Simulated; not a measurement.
Starting geometry of a relaxation of a model of amorphous Si24O53Nb2, as a machine-learned potential (CHGNet) left it. It is a model cell: composition and starting density were chosen by hand, and all elements were melted together.

```xyz
79
Lattice="10.5750 0.0000 0.0000 0.0000 10.5750 0.0000 0.0000 0.0000 10.5750" Properties=species:S:1:pos:R:3 pbc="T T T"
Si     6.8552     9.0499     8.7430
Si     8.1966     6.0142     1.2403
Si     3.4662     0.1532    10.1641
Si     0.3203     2.9718     0.3896
Si     7.9978     3.1341    10.4549
Si     2.9851     3.9914     4.4543
Si     1.4705     5.9034     7.8836
Si     5.0632     2.0063     5.8429
Si     5.6738     6.6398    10.3002
Si     2.9390     7.9117     0.8552
Si     4.4458    10.0223     7.3561
Si     6.1622     0.6665     0.4857
Si     1.7535     8.5762     6.6294
Si     7.2741     2.9396     7.4481
Si     8.9709     9.4215     4.6412
Si     0.9837     3.2161     6.3872
Si     0.1241     7.3198    10.2738
Si     2.1018     2.3186     8.8199
Si     8.8989     3.6258     5.1255
Si     9.4324     1.0204     6.8749
Si     9.8013     6.4598     3.9364
Si     9.9699     9.5032     8.5567
Si     3.7645     4.5821     9.5863
Si     2.1817     3.7310     1.5495
O      2.8473     5.5649     8.6730
O      4.1942     8.0618     5.0378
O      0.4346     8.9119     7.4864
O      5.9433     9.3646     7.4198
O      3.2258     4.4426     0.5348
O      0.8241     3.1676     9.4095
O      8.4171     9.0737     8.2749
O      1.7878     2.0921     7.2243
O      9.2400     7.8358     4.7398
O      7.7849     3.9419     6.2613
O      5.6984     2.6873     7.2134
O      2.1439     0.9293     9.6272
O      0.8024     4.6010     7.1615
O      0.7639     6.6353     3.6210
O      1.5090     7.1925     0.5366
O      6.4248     7.5449     9.1817
O     10.4147     8.9256    10.0067
O      9.6293    10.4187     5.8115
O      6.6891     6.6152     1.0064
O      4.0627     3.1188     5.2674
O      1.8537     6.9310     6.6922
O      6.1648     1.7017     4.6736
O      8.0007     4.4500     0.8068
O      0.3338     6.4726     8.8884
O      7.3372     9.8239     4.7450
O      6.7557     2.1354     0.1365
O      0.6410     4.3730     1.2693
O     10.0073     2.5466     6.1867
O      5.3016     5.1570     9.6529
O      8.5784     2.5449     3.9733
O      3.2051     7.8833     2.4367
O      9.5957     5.0252     4.8024
O      6.7064     0.3695     2.0115
O      3.0339     3.6377     2.8867
O      1.5630     2.2054     1.1932
O      6.7129    10.0845    10.0384
O      9.3967     2.3659     0.3209
O      7.8815     3.4993     8.8559
O      1.6284     8.9128     5.0550
O      4.3434     0.6026     6.2186
O      3.2047     5.5482     4.6767
O      2.8538     9.4166     0.2704
O      4.3957     0.0962     8.8462
O      3.0974     9.1283     7.3530
O      4.5384     0.8161     0.6421
O      8.6589     6.2237     2.7672
O      7.9063     1.4517     7.1371
O      3.5409     3.0870     8.9490
O      9.2340    10.3426     3.2848
O      4.2298     7.2416     0.1283
O      1.5036     3.4067     4.8935
O      9.3336     6.7200     0.3248
O     10.0607     0.5763     8.3137
Nb     7.5379     0.8094     3.6351
Nb     2.7542     7.4218     4.2427
```

Computed with PBE, scalar-relativistic without spin-orbit coupling (plane waves to 420 eV, PAW). Sampling: the zone centre alone; Fermi-Dirac width 0.02 eV; no spin polarisation. The cell may change its shape at fixed volume.

Cut-offs for bonds: Si-Si 2.60 Å, Si-O 2.00 Å, Si-Nb 2.78 Å, O-O 1.58 Å, O-Nb 2.53 Å, Nb-Nb 3.12 Å. Two cations that share two anions don't count as bonded, nor two that share one unless they lie closer than Si-Si 2.38 Å, Si-Nb 2.71 Å, Nb-Nb 3.04 Å.

What does the relaxation do?

The energy falls by 15 meV/atom in 28 steps, and the largest force component goes from 1.04 to 0.029 eV/Å. The run converged. Stress components of up to 1.6 GPa stay. Mean coordination at one set of cut-offs (metal atoms count anions alone where O, N, F or Cl are present): Si 4.00 to 4.00, O 2.00 to 2.00, Nb 5.00 to 5.00. A later run seeded with moments lost them.

Which 12 atoms move most, and how (Å, apart from the cell's own change and a common shift)?


| atom | dx | dy | dz |
|---|---|---|---|
| O75 | 0.46 | 0.75 | 0.76 |
| O58 | -0.92 | -0.22 | 0.43 |
| O25 | -0.38 | -0.14 | 0.91 |
| O45 | 0.20 | -0.14 | 0.83 |
| O63 | -0.03 | -0.77 | 0.25 |
| O74 | -0.05 | -0.23 | 0.76 |
| O66 | 0.45 | -0.33 | -0.53 |
| O47 | 0.21 | 0.32 | -0.64 |
| O55 | -0.12 | 0.72 | 0.03 |
| O65 | 0.38 | 0.09 | -0.61 |
| O29 | -0.01 | -0.41 | 0.55 |
| O76 | -0.09 | 0.60 | 0.33 |
